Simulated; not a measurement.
Here is the system:

End structure of the (111)A surface of zinc-blende BP, B-terminated, 2x2 with 3 OH on 4 top atoms (bottom of the slab: 3 H on 4 bottom sites):

```xyz
49
Lattice="6.4324 0.0000 0.0000 -3.2162 5.5706 0.0000 0.0000 0.0000 31.0000" Properties=species:S:1:pos:R:3 pbc="T T T"
P      0.0143    -0.0082     9.6712
P      3.2021    -0.0082     9.6713
P     -1.6081     2.8017     9.6713
P      1.6081     2.7853     9.4393
B      1.6081     0.9754    10.2495
B      4.8244     0.9284    10.2479
B      0.0406     3.6902    10.2496
B      3.1756     3.6903    10.2496
P      1.6081     0.9284    12.2257
P      4.8243     0.9284    12.2257
P      0.0000     3.7138    12.2257
P      3.2162     3.7138    12.2257
B      0.0000     1.8569    12.8822
B      3.2162     1.8569    12.8822
B     -1.6081     4.6422    12.8822
B      1.6081     4.6422    12.8822
P     -0.0009     1.8551    14.8525
P      3.2171     1.8558    14.8505
P     -1.6086     4.6431    14.8517
P      1.6075     4.6437    14.8525
B     -0.0011    -0.0011    15.5106
B      3.2157     0.0008    15.5080
B     -1.6087     2.7856    15.5045
B      1.6089     2.7849    15.5035
P     -0.0002     0.0003    17.4816
P      3.2121     0.0031    17.4772
P     -1.6079     2.7852    17.4791
P      1.6081     2.7803    17.4750
B      1.6057     0.9275    18.1395
B      4.8210     0.9293    18.1292
B      0.0024     3.7153    18.1164
B      3.2151     3.7104    18.1268
P      1.5841     0.9152    20.1006
P      4.8067     0.9520    20.1355
P     -0.0389     3.6917    20.1194
P      3.2267     3.6873    20.1330
B      0.0095     1.8223    20.8646
B      3.1508     1.8201    20.8612
B     -1.6345     4.6677    20.8629
B      1.5918     4.6337    20.3545
H     -0.0017     0.0012     8.2448
H      3.2181     0.0011     8.2449
H     -1.6080     2.7832     8.2449
O     -0.0700     1.8063    22.2897
H      0.7973     1.9738    22.6994
O      3.0507     1.7645    22.3007
H      3.8030     2.2039    22.7388
O     -1.6912     4.6050    22.2882
H     -1.1127     5.2706    22.6999
```

Slab: 49 atoms, 14.7 Å thick at the start with caps and adatoms; k 4x4x1, smearing 0.025 eV, dipole-corrected; 8 atoms held, the rest relaxed; no symmetry held; no spin, no spin-orbit, no U. It is one candidate, not shown to be the stable structure of the face.

Give the gap of the slab on its k-mesh at the level PBE.

0.35 eV

Predict the highest filled level below the top vacuum level from PBE.

4.79 eV
